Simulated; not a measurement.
Run on CsBr (Pm-3m, 2 atoms in the cell): relaxation of cell and atoms.

Method: PBE, PAW files (plane waves).

```
CsBr
1.0
    4.33816     0.00000     0.00000
    0.00000     4.33816     0.00000
    0.00000     0.00000     4.33816
Cs Br
1 1
Direct
  0.00000   0.00000   0.00000
  0.50000   0.50000   0.50000
```

Reference input (self-consistent single point, DFT, PBE, plane waves, PAW files): basis.ecutwfc = 420 eV; kpoints.mp_grid.grid = 6 6 6; hamiltonian.xc = pbe; hamiltonian.pseudopotentials = {kind: paw} (the program's default PAW files); scf.occupations.method = fixed. This run's input differs from it in these lines:

```diff
@@ -18,2 +18,4 @@
   occupations: { method: fixed }
+relax:
+  cell: {}
 output:
```

Output (repeated stretches shortened):

```
   [... SCF lines of the steps left out ...]
relax step   1: F+E_penalty+E_count = -8457.63419649 eV  Δ(F+E_penalty+E_count) = +0.000e0 eV  max|allowed force component| = 1.734e-30 eV/Å  Δτ_max = 0.0000 Å  P = +0.474 GPa  Ω = 81.643 Å³  (7 SCF iters, dr2 threshold 1.00e-7 eV, accepted)
relax step   2: F+E_penalty+E_count = -8457.63667763 eV  Δ(F+E_penalty+E_count) = -2.481e-3 eV  max|allowed force component| = 1.335e-31 eV/Å  Δτ_max = 0.0000 Å  P = +0.295 GPa  Ω = 82.686 Å³  energy of the carried Pulay correction = -1.521e-5 eV  [...]
relax step   3: F+E_penalty+E_count = -8457.63835599 eV  Δ(F+E_penalty+E_count) = -1.678e-3 eV  max|allowed force component| = 7.878e-31 eV/Å  Δτ_max = 0.0000 Å  P = +0.019 GPa  Ω = 84.459 Å³  energy of the carried Pulay correction = -4.061e-5 eV  [...]
relax step   4: F+E_penalty+E_count = -8457.63839370 eV  Δ(F+E_penalty+E_count) = -3.771e-5 eV  max|allowed force component| = 7.889e-31 eV/Å  Δτ_max = 0.0000 Å  P = +0.019 GPa  Ω = 84.459 Å³  stress off target by 1.90e-2 GPa  SCF on the basis [...]
basis re-selected at this cell: Δ(F+E_penalty+E_count) = -3.771e-5 eV, ΔP = +0.000 GPa vs the last step
the relaxation is at rest under the 48 symmetry operations that the run kept from its start: a minimum is not shown …
Stability not checked: this state was not tested for a lower state beside it, because too few of the mixer's solves of this state at the end of the SCF gave a …
Free energy (F): -8457.638394 eV
Internal energy: -8457.638394 eV  (E = F + TS)
   [... lines left out ...]
Fermi energy:    2.570293 eV
   [... lines left out ...]
to start a new deck from the relaxed geometry:
  cell:  # Å, volume = 84.4592 Å³
    - [4.38748437084582, -8.340680983114512e-34, 9.62964972193618e-35]
    - [-8.340680983114512e-34, 4.38748437084582, 0.0]
    - [9.62964972193618e-35, 0.0, 4.38748437084582]
  atoms:
    - { symbol: Cs, position: [-1.479834898192758e-35, 5.202544563863887e-37, 4.624484056857626e-37] }
    - { symbol: Br, position: [0.5, 0.5, 0.5] }
```

The run converged. 

Summary of the result:
```
Item                                                                                                                 Result
------------------------------------------------  -------------------------------------------------------------------------
Free energy E − TS (on the zero of these files)                                                               -8457.6384 eV
Top of the valence band (on the code's own zero)                                                                    2.57 eV
Gap on the k-point mesh                                                                                             4.26 eV
Pressure                                                                                                           0.02 GPa
Final cell                                        a = 4.387 Å, b = 4.387 Å, c = 4.387 Å, α = 90.00°, β = 90.00°, γ = 90.00°
Final volume per atom                                                                                              42.23 Å³
Relaxation steps                                                                                                          4
```

The starting cell comes from a database of computed structures (which also holds hypothetical and non-ambient phases and stackings), without a prior relaxation at this level. Its lattice was rescaled by a random factor within 2.5 % of one. The relaxation keeps the symmetry of its start, so its end need not be a minimum. The program's pressure includes its estimate of the finite-basis (Pulay) stress.

Keys are those of the program.
